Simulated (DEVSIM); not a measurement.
Device: Ti/Ta2O5/SiO2/n-Si capacitor, at 400 K.

| layer (left to right) | material | thickness (nm) | Nd (cm⁻³) |
|---|---|---|---|
| 1 | Ta2O5 | 13.0 | - |
| 2 | SiO2 | 0.730 | - |
| 3 | Si | 520 | 1.2e18 |

Metal gate on the left, work function 4.33 eV. Fixed charge at the semiconductor interface -8e11 cm⁻² (in units of +e); no interface traps.

The device is made up for the run: typed textbook-type constants, with dimensions and the other settings drawn at random. Values at 300 K; Nc and Nv go as T^1.5, mobilities as T to minus their exponent, the gap by Varshni's rule with the affinity fixed.

```csv
parameter,Ta2O5,SiO2,Si
gap (eV),4.4,9,1.124
affinity (eV),3.3,0.9,4.05
permittivity,24,3.9,11.7
Nc (cm⁻³),-,-,2.86e19
Nv (cm⁻³),-,-,3.1e19
Varshni α (eV/K),-,-,0.000473
Varshni β (K),-,-,636
```

Model (solved in DEVSIM): 1D Poisson equation in equilibrium, Boltzmann statistics, complete ionisation; no quantum confinement or tunnelling. Metal contacts follow the ideal Schottky-Mott rule: no Fermi-level pinning, no interface dipoles.

The Ta2O5 thickness was swept, all else fixed.

| Ta2O5 thickness (μm) | minimum of the low-frequency capacitance (μF/cm²) | capacitance of the dielectric stack (μF/cm²) | threshold voltage (band bending 2φF) (V) | flat-band voltage (V) |
|---|---|---|---|---|
| 0.0052 | 0.335 | 2.19 | -0.90 | 0.21 |
| 0.0072 | 0.323 | 1.82 | -0.94 | 0.23 |
| 0.0091 | 0.313 | 1.56 | -0.98 | 0.24 |
| 0.011 | 0.307 | 1.37 | -1.02 | 0.25 |
| 0.013 | 0.296 | 1.21 | -1.06 | 0.26 |
| 0.016 | 0.286 | 1.04 | -1.13 | 0.28 |

From the first row to the last the minimum of the low-frequency capacitance goes from 0.335 to 0.286. From the first row to the last the capacitance of the dielectric stack goes from 2.19 to 1.04.
